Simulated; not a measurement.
Abridged unnamed-code output:

```
Pseudopotential: P, paw, valence charge 5
Pseudopotential: Ru, paw, valence charge 16
Crystal: 6 atoms, lattice volume = 92.239 Å³
Basis set: ecut = 420 eV, 1773 PW (Γ), exchange–correlation on 72×90×40 points (8 copies of the dense FFT grid, shifted against one another)
Bands: 32, of which v1, the nominal top of the filled ones, is band 26 counted from 1 (25 counted from 0)
Symmetry: 8 space group operations
k-points: 45 of 128
Functional: x = pbe(κ = 0.804, μ = 0.2195149727645171), c = pbe(β = 0.06672455060314922), warm-up for x = pbe(κ = 0.804, μ = 0.2195149727645171) + 0.25 (exact …
SCF iter   1: F=—  HF=-14783.779427 eV  |F-HF|=—  |Δ(HF+E_count)|=         —  Δρ=4.39e-3  dr2=1.89e-2  ethr=1.77e-3  ⟨swp⟩=5.9  Hψ=5984  notcnv=0
SCF iter   2: F=—  HF=-14783.778200 eV  |F-HF|=—  |Δ(HF+E_count)|=   1.23e-3  Δρ=1.57e-3  dr2=1.30e-3  ethr=2.70e-6  ⟨swp⟩=3.1  Hψ=6481  notcnv=0  defer=12
SCF 1 stopped early in 4 iterations: F = -14783.778429 eV  dr2 = 7.17e-6
Crystal: 6 atoms, lattice volume = 92.239 Å³
Functional: x = pbe(κ = 0.804, μ = 0.2195149727645171) + 0.25 (exact − pbe) at short range (hse, ω = 0.20786987370883472 Å⁻¹), c = pbe(β = 0.06672455060314922); HSE06 as pw.x's `hse` composes it (authors' and Libxc's form: `xc: wpbeh`)
SCF iter   1: F=—  HF=-14789.744305 eV  |F-HF|=—  |Δ(HF+E_count)|=         —  Δρ=9.36e-3  dr2=6.17e-2  ethr=1.38e-7  ⟨swp⟩=7.8  Hψ=7884  notcnv=0
SCF iter   2: F=—  HF=-14789.729436 eV  |F-HF|=—  |Δ(HF+E_count)|=   1.49e-2  Δρ=6.24e-3  dr2=4.39e-2  ethr=1.38e-7  ⟨swp⟩=5.0  Hψ=6238  notcnv=0
SCF 2 stopped early in 8 iterations: F = -14789.759411 eV  dr2 = 4.13e-5
Crystal: 6 atoms, lattice volume = 92.239 Å³
SCF iter   1: F=—  HF=-14789.759667 eV  |F-HF|=—  |Δ(HF+E_count)|=         —  Δρ=2.23e-4  dr2=2.47e-5  ethr=1.66e-6  ⟨swp⟩=3.9  Hψ=3472  notcnv=0
SCF iter   2: F=—  HF=-14789.759663 eV  |F-HF|=—  |Δ(HF+E_count)|=   4.16e-6  Δρ=3.11e-5  dr2=5.02e-6  ethr=2.87e-10  ⟨swp⟩=3.5  Hψ=6654  notcnv=0
SCF 3 converged in 4 iterations: F = -14789.759687 eV  dr2 = 7.60e-8
Free energy (F): -14789.759683 eV
Internal energy: -14789.759683 eV  (E = F + TS)
E sigma→0 (E₀):  -14789.759683 eV
Fermi energy:    12.754987 eV
```

Task: What was computed, and what are the main results?

Result: RuP2, 6 atoms in the cell, with unnamed-code HSE06, scalar-relativistic without spin-orbit coupling. The last SCF converged to F = -14789.759683 eV, or -2464.9599 eV per atom. The total energy compares only with runs of the same code, potentials and settings.

Single points use the geometry relaxed with PBEsol. HSE06 was sampled on its mesh, a few special points and the semilocal edge points, so its gap is an upper bound. The cells carry an imposed strain or load. Whether these cells are dynamically stable was not tested. The cell was made from RuP$_{2}$ (space group Pnnm, No. 58) by this change: isotropic strain +2.48 %.
